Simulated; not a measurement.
Unnamed-code run on Tc2N (P6_3/mmc, 6 atoms in the cell): self-consistent single point.

Computed with PBEsol, PAW files (plane waves; the unnamed code).

```xyz
6
Lattice="2.8247 0.0000 0.0000 -1.4123 2.4463 0.0000 0.0000 0.0000 9.6808" Properties=species:S:1:pos:R:3 pbc="T T T"
Tc     0.0000     1.6308     3.7992
Tc     1.4124     0.8154     5.8816
Tc     1.4124     0.8154     8.6396
Tc     0.0000     1.6308     1.0412
N      0.0000     1.6308     7.2606
N      1.4124     0.8154     2.4202
```

Reference input (self-consistent single point, DFT, LDA (PW92), plane waves, PAW files): kpoints.mp_grid.grid = 11 11 3; hamiltonian.xc = lda; hamiltonian.pseudopotentials = {kind: paw} (the program's default PAW files); scf.occupations.method = gaussian; scf.occupations.width = 0.1 eV. This run's input differs from it in these lines:

Unnamed-code input:
```diff
@@ -16,3 +16,3 @@
 hamiltonian:
-  xc: lda
+  xc: pbesol
   pseudopotentials: { paw: { folder: ./paw }, kind: paw }
```

Output (repeated stretches shortened):

```
SCF iter   1: F=—  HF=-22112.578564 eV  |F-HF|=—  |Δ(HF+E_count)|=         —  Δρ=9.33e-2  dr2=1.67e1  ethr=3.10e-3  ⟨swp⟩=5.4  Hψ=4637  notcnv=0
all-band conjugate gradients solve this SCF's bands
preconditioner: auto → Kerker (q_TF=auto, 2.749 Å⁻¹)
SCF iter   2: F=—  HF=-22110.505561 eV  |F-HF|=—  |Δ(HF+E_count)|=    2.07e0  Δρ=4.85e-2  dr2=5.72e0  ethr=3.10e-3  ⟨swp⟩=2.0  Hψ=2246  notcnv=0  defer=30
   [... lines left out ...]
SCF iter   5: F=—  HF=-22109.210737 eV  |F-HF|=—  |Δ(HF+E_count)|=   1.77e-3  Δρ=8.12e-4  dr2=4.61e-4  ethr=1.15e-5  ⟨swp⟩=2.0  Hψ=1854  notcnv=0  defer=31
SCF iter   6: F=—  HF=-22109.210684 eV  |F-HF|=—  |Δ(HF+E_count)|=   5.30e-5  Δρ=1.76e-4  dr2=1.86e-5  ethr=6.58e-7  ⟨swp⟩=2.1  Hψ=1816  notcnv=0  defer=31
SCF iter   7: F=—  HF=-22109.210700 eV  |F-HF|=—  |Δ(HF+E_count)|=   1.67e-5  Δρ=2.76e-5  dr2=2.89e-7  ethr=2.65e-8  ⟨swp⟩=2.0  Hψ=1794  notcnv=0  defer=31
SCF iter   8: F=-22109.210700 eV  HF=-22109.210700 eV  |F-HF|=5.87e-9  |Δ(HF+E_count)|=   2.79e-8  Δρ=4.01e-6  dr2=1.03e-8  ethr=1.43e-10  ⟨swp⟩=8.0  Hψ=5139  notcnv=0
SCF 1 converged in 8 iterations: F = -22109.210700 eV  dr2 = 1.03e-8
Free energy (F): -22109.210700 eV
Internal energy: -22109.198172 eV  (E = F + TS)
E sigma→0 (E₀):  -22109.204436 eV
Entropy (-TS):   -0.012529 eV (-2.088 meV/atom)
Fermi energy:    22.269534 eV
--- Forces (eV/Å), atoms counted from 1 ---
  atom   1  Tc    -0.00000000    -0.00000000    -0.25193512
  atom   2  Tc    -0.00000000     0.00000000     0.25193512
  atom   3  Tc     0.00000000     0.00000000    -0.25193512
  atom   4  Tc    -0.00000000    -0.00000000     0.25193512
  atom   5  N      0.00000000     0.00000000     0.00000000
  atom   6  N      0.00000000    -0.00000000     0.00000000
--- Stress (GPa, compression-positive) ---
       -6.331341      -0.000000       0.000000
        0.000000      -6.331341       0.000000
        0.000000       0.000000      -6.391191
  P = ⅓ Tr σ = -6.3513 GPa (-63.513 kbar)
  The stress holds the Pulay correction. Without it, at fixed plane waves, as pw.x and ABINIT print it: P = -6.3698 GPa
```

The run converged in 8 iterations. Against the reference run the pressure goes from -12.39 to -6.35 GPa and the largest force goes from 0.315 to 0.252 eV/Å.

The starting cell comes from a database of computed structures (which also holds hypothetical and non-ambient phases and stackings), without a prior relaxation at this level. Spin polarisation is off. With a pressure of about -6 GPa the cell is away from its equilibrium volume at this level. The unnamed code's pressure includes its estimate of the finite-basis (Pulay) stress.
